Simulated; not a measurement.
Worked example: self-consistent single point of NiPt (R3m, 2 atoms in the cell) in the unnamed code.

Computed with LDA (PW92), default PAW files made with PBE (plane waves; the unnamed code).

```yaml
crystal:
  lattice:
    - [1.34683, 0.77759, 4.20850]
    - [-1.34683, 0.77759, 4.20850]
    - [0.00000, -1.55519, 4.20850]
  atoms:
    - { symbol: Ni, position: [0.00396, 0.00396, 0.00396], spin: 2.0 }
    - { symbol: Pt, position: [0.50000, 0.50000, 0.50000] }
```
(The spins are starting values, not results.)

Reference input (self-consistent single point, DFT, LDA (PW92), plane waves, default PAW files made with PBE): basis.ecutwfc = 420 eV; kpoints.mp_grid.grid = 10 10 10; hamiltonian.xc = lda; hamiltonian.pseudopotentials = {kind: paw} (the program's default PAW files); magnetization.spin_polarized = true; scf.occupations.method = fermi_dirac; scf.occupations.width = 0.1 eV. This run's input differs from it in these lines:

Unnamed-code input:
```diff
@@ -9,3 +9,3 @@
 basis:
-  ecutwfc: 420.0
+  ecutwfc: 250.0
 kpoints:
```

Output (repeated stretches shortened):

```
SCF iter   1: F=—  HF=-18014.387110 eV  |F-HF|=—  |Δ(HF+E_count)|=         —  Δρ=1.40e-1 (↑1.30e-1 ↓1.40e-1)  dr2=7.26e0  dr2_m=3.35e0  M=0.729 μB ∫|m|=0.765 μB  β_m=0.30  ethr=3.10e-3  ⟨swp⟩=4.1  Hψ=19042  notcnv=0
Mixer restart at iter 1: flushing history
all-band conjugate gradients solve this SCF's bands
preconditioner: auto → Kerker (q_TF=auto, 2.872 Å⁻¹)
spin=Collinear: Kerker preconditioning applied to the charge; magnetization (m = ρ↑ − ρ↓) channel mixes plain (no charge-response kernel on spin).
   [... lines left out ...]
SCF iter  11: F=—  HF=-18014.438043 eV  |F-HF|=—  |Δ(HF+E_count)|=   7.82e-8  Δρ=3.69e-6 (↑3.62e-6 ↓3.69e-6)  dr2=1.05e-8  dr2_m=2.22e-10  M=0.821 μB ∫|m|=0.880 μB  β_m=0.99  ethr=9.41e-10  ⟨swp⟩=2.0  Hψ=6644  notcnv=0  defer=23
SCF iter  12: F=-18014.438043 eV  HF=-18014.438043 eV  |F-HF|=5.33e-9  |Δ(HF+E_count)|=  2.47e-10  Δρ=3.45e-6 (↑1.17e-6 ↓3.45e-6)  dr2=5.87e-9  dr2_m=3.39e-10  M=0.821 μB ∫|m|=0.880 μB  ethr=2.91e-11  ⟨swp⟩=1.9  Hψ=13782  notcnv=0
SCF 1 converged in 12 iterations: F = -18014.438043 eV  dr2 = 5.87e-9
Magnetization: 0.8212 μB (18.4106 up, 17.5894 down)
Absolute magnetization: 0.8806 μB (∫|ρ↑−ρ↓|, with the PAW one-centre terms)
Spin contamination: 0.0183 ħ² per cell (⟨S²⟩ above its minimum at these occupations)
Per-site moments (μB) at R_I (Å): [(0.6658769400458746, 1.0628230065442266), (0.17815953106480448, 1.0628230065442266)]
Free energy (F): -18014.438043 eV
Internal energy: -18014.329216 eV  (E = F + TS)
E sigma→0 (E₀):  -18014.383629 eV
Entropy (-TS):   -0.108826 eV (-54.413 meV/atom)
Fermi energy:    20.299202 eV
--- Forces (eV/Å), atoms counted from 1 ---
  atom   1  Ni     0.00000000     0.00000003    -0.42919646
  atom   2  Pt     0.00000000    -0.00000003     0.42920012
--- Stress (GPa, compression-positive) ---
        1.309639       0.000000      -0.000000
        0.000000       1.309639      -0.000000
       -0.000000      -0.000000       2.540632
  P = ⅓ Tr σ = 1.7200 GPa (17.200 kbar)
  The stress holds the Pulay correction. Without it, at fixed plane waves, as pw.x and ABINIT print it: P = -164.5041 GPa
```

The run converged in 12 iterations. Against the reference run the free energy rises by 1.99 eV/atom, the pressure goes from -9.47 to 1.72 GPa, the largest force goes from 0.484 to 0.429 eV/Å and the size of the net moment hardly changes (0.44 to 0.41 μB/atom).

The starting cell comes from a database of computed structures (which also holds hypothetical and non-ambient phases and stackings), without a prior relaxation at this level. Its lattice was rescaled by up to half a per cent. One atom was moved a little off its site on purpose. With one magnetic atom in the cell only a parallel order is possible. The unnamed code's pressure includes its estimate of the finite-basis (Pulay) stress. Without the estimate this run gives -164.50 GPa. The cutoff lies below the one recommended for these files.
